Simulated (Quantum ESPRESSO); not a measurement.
Output of a Quantum ESPRESSO run (abridged):

```
     file K.pbe-spn-rrkjus_psl.1.0.0.UPF: wavefunction(s)  3S renormalized
     Message from routine setup:
     using ibrav=0 with symmetry is DISCOURAGED, use correct ibrav instead
     G-vector sticks info
     --------------------
     sticks:   dense  smooth     PW     G-vecs:    dense   smooth      PW
     Sum        2129    1227    363                62543    27115    4321

     bravais-lattice index     =            0
     lattice parameter (alat)  =       9.0298  a.u.
     unit-cell volume          =     566.7805 (a.u.)^3
     number of atoms/cell      =            1
     number of atomic types    =            1
     number of electrons       =         9.00
     number of Kohn-Sham states=            9
     kinetic-energy cutoff     =      50.0000  Ry
     charge density cutoff     =     350.0000  Ry
     scf convergence threshold =      1.0E-11
     mixing beta               =       0.5000
     number of iterations used =            8  plain     mixing
     Exchange-correlation= PBE
                           (   1   4   3   4   0   0   0)

     crystal axes: (cart. coord. in units of alat)
               a(1) = (  -0.577350   0.577350   0.577350 )
               a(2) = (   0.577350  -0.577350   0.577350 )
               a(3) = (   0.577350   0.577350  -0.577350 )

     reciprocal axes: (cart. coord. in units 2 pi/alat)
               b(1) = (  0.000000  0.866025  0.866025 )
               b(2) = (  0.866025  0.000000  0.866025 )
               b(3) = (  0.866025  0.866025  0.000000 )

     ./K.pbe-spn-rrkjus_psl.1.0.0.UPF
     Pseudo is Ultrasoft + core correction, Zval =  9.0
     Using radial grid of 1165 points,  6 beta functions with:
     Q(r) pseudized with 0 coefficients

     atomic species   valence    mass     pseudopotential
     K                 9.00    39.09830     K ( 1.00)

     48 Sym. Ops., with inversion, found

   Cartesian axes

     site n.     atom                  positions (alat units)
         1        K      tau(   1) = (   0.0000000   0.0000000   0.0000000  )

     number of k points=    56  Gaussian smearing, width (Ry)=  0.0073
                       cart. coord. in units 2pi/alat
        k(    1) = (   0.0000000   0.0000000   0.0000000), wk =   0.0015026
        k(    2) = (   0.0787296   0.0787296   0.0000000), wk =   0.0180316
        k(    3) = (   0.1574592   0.1574592   0.0000000), wk =   0.0180316
   [... 53 lines left out ...]

     Dense  grid:    62543 G-vectors     FFT dimensions: (  54,  54,  54)

     Smooth grid:    27115 G-vectors     FFT dimensions: (  45,  45,  45)

     Initial potential from superposition of free atoms

     starting charge       8.9818, renormalised to       9.0000

     Self-consistent Calculation

     iteration #  1     ecut=    50.00 Ry     beta= 0.50
     Davidson diagonalization with overlap
     ethr =  1.00E-02,  avg # of iterations =  7.3

     Threshold (ethr) on eigenvalues was too large:
     Diagonalizing with lowered threshold

     Davidson diagonalization with overlap
     c_bands:  1 eigenvalues not converged
     c_bands:  1 eigenvalues not converged
     ethr =  1.36E-05,  avg # of iterations = 10.0

     total energy              =     -58.77251382 Ry
     estimated scf accuracy    <       0.00119888 Ry

     iteration #  2     ecut=    50.00 Ry     beta= 0.50
     Davidson diagonalization with overlap
     ethr =  1.33E-05,  avg # of iterations =  1.6

     total energy              =     -58.77263669 Ry
     estimated scf accuracy    <       0.00018249 Ry

     iteration #  3     ecut=    50.00 Ry     beta= 0.50
     Davidson diagonalization with overlap
     c_bands:  1 eigenvalues not converged
     ethr =  2.03E-06,  avg # of iterations =  5.6

     total energy              =     -58.77265213 Ry
     estimated scf accuracy    <       0.00002028 Ry

   [... 5 blocks of this kind left out ...]

     iteration #  9     ecut=    50.00 Ry     beta= 0.50
     Davidson diagonalization with overlap
     ethr =  3.59E-12,  avg # of iterations =  1.0

     total energy              =     -58.77265336 Ry
     estimated scf accuracy    <          5.7E-11 Ry

     iteration # 10     ecut=    50.00 Ry     beta= 0.50
     Davidson diagonalization with overlap
     ethr =  6.33E-13,  avg # of iterations =  2.2

     End of self-consistent calculation

          k = 0.0000 0.0000 0.0000 (  3367 PWs)   bands (ev):

   -30.9297 -14.3875 -14.3875 -14.3875  -0.6840   5.4374   5.4374   5.4374
     6.2597

          k = 0.0787 0.0787 0.0000 (  3403 PWs)   bands (ev):

   -30.9295 -14.3909 -14.3887 -14.3876  -0.5916   5.2813   5.3140   5.5047
     6.0990

   [... 54 blocks of this kind left out ...]

     the Fermi energy is     1.3170 ev

!    total energy              =     -58.77265336 Ry
     estimated scf accuracy    <          5.4E-12 Ry
     smearing contrib. (-TS)   =      -0.00024188 Ry
     internal energy E=F+TS    =     -58.77241148 Ry

     The total energy is F=E-TS. E is the sum of the following terms:
     one-electron contribution =     -39.35747185 Ry
     hartree contribution      =      20.00753989 Ry
     xc contribution           =     -11.15112339 Ry
     ewald contribution        =     -28.27135614 Ry

     convergence has been achieved in  10 iterations

     Forces acting on atoms (cartesian axes, Ry/au):

     atom    1 type  1   force =     0.00000000    0.00000000    0.00000000

     Total force =     0.000000     Total SCF correction =     0.000000

          total   stress  (Ry/bohr**3)                   (kbar)     P=       -4.34
  -0.00002948   0.00000000   0.00000000           -4.34        0.00        0.00
   0.00000000  -0.00002948   0.00000000            0.00       -4.34        0.00
   0.00000000   0.00000000  -0.00002948            0.00        0.00       -4.34

   JOB DONE.
```

Question: Write an input that gives this output.

Answer: Other spellings and defaults could give the same log, and not every line can be read from it. The input that was run (DFT, PBE, plane waves, PSlibrary ultrasoft (PBE) pseudopotentials):

```fortran
&control
  calculation = 'scf',
  prefix = 'scf',
  outdir = './tmp',
  pseudo_dir = './',
  tprnfor = .true.,
  tstress = .true.,
/
&system
  ibrav = 0,
  nat = 1,
  ntyp = 1,
  ecutwfc = 50,
  ecutrho = 350,
  occupations = 'smearing',
  smearing = 'gauss',
  degauss = 0.0073499,
/
&electrons
  conv_thr = 1.0e-11,
  mixing_beta = 0.5,
/
ATOMIC_SPECIES
K     39.0983  K.pbe-spn-rrkjus_psl.1.0.0.UPF
CELL_PARAMETERS angstrom
  -2.7587950000     2.7587950000     2.7587950000
   2.7587950000    -2.7587950000     2.7587950000
   2.7587950000     2.7587950000    -2.7587950000
ATOMIC_POSITIONS angstrom
K     0.0000000000    0.0000000000    0.0000000000
K_POINTS automatic
11 11 11  0 0 0
```

The starting cell comes from a database of computed structures (which also holds hypothetical and non-ambient phases and stackings), without a prior relaxation at this level. Its lattice was rescaled by a random factor within 2.5 % of one.
